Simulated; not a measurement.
**Worked sum: formation energy of Al2BN3 (Cmc2₁) from the elements**

Subject: the formation energy of Al2BN3 (Cmc2₁) from the elements. Reaction: B (R-3m) + 2 Al (fcc) + 3/2 N2 (gas) → Al2BN3 (Cmc2₁). A negative value means that the right-hand side lies lower. The value is per atom of the solid.

Al2BN3 (Cmc2₁), 12 atoms in the cell; this is a structure built by hand that this text hasn't matched to a measured one. Conventional cell: a = 8.902 Å, b = 5.117 Å, c = 4.681 Å, α = β = γ = 90.00°.

The program with PAW potentials; structures come from PBE relaxations, nuclei static, no net charge. The program runs with its default PAW set. A dispersion term (D3(BJ), or D4 for r2SCAN) was computed beside these levels and is taken off wherever the name lacks it.

Total energies of the cells in eV, at zero smearing width. They compare only within one column; the weights balance every element.

```
cell            atoms  weight          PBE
--------------  -----  ------  -----------
Al2BN3 (Cmc2₁)     12      +6  -4779.64277
B (R-3m)           12      −1  -1870.97243
Al (fcc)            1     −24   -537.50370
N2 (gas)            2     −18   -768.02626
```

PBE: 6 × (-4779.64277) − (-1870.97243) − 24 × (-537.50370) − 18 × (-768.02626) = -82.323 eV; dividing by 72 atoms gives -1.14 eV/atom.

What follows from the PBE value: A formula unit of Al2BN3 has 6 atoms, so it forms with -1.1434 × 6 = -6.860 eV, or -661.9 kJ/mol at 96.485 kJ/mol per eV.
